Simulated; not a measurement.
Consider the following.

```
CELL_PARAMETERS angstrom
      4.16674     0.00000     0.00000
     -2.08337     3.60850     0.00000
      0.00000     0.00000     6.86814
ATOMIC_POSITIONS crystal
  Cu 0.66667 0.33333 0.87366
  Cu 0.33333 0.66667 0.37366
  I  0.66667 0.33333 0.50134
  I  0.33333 0.66667 0.00134
```

A single point on wurtzite CuI, its geometry relaxed at 0.7 GPa with PBEsol without spin-orbit coupling.

Computed with Kohn–Sham DFT with the PBEsol functional, run with PAW and 420 eV plane waves, noncollinear with spin-orbit coupling. k-mesh 9×9×5 (Γ-centred); smearing 0.05 eV (Fermi–Dirac).

Predict the gap character.

Direct at Γ.

What is the computed band gap?

1.08 eV.

What is the computed electron mass (principal values)?

0.13, 0.15, 0.15 mₑ.

Some levels are single points on a geometry relaxed with another level. Effective masses come from finite differences of ±0.01 Å⁻¹. One number stands for values within 4 % of each other. Each relaxation kept the symmetry of its starting cell; stability was not tested.
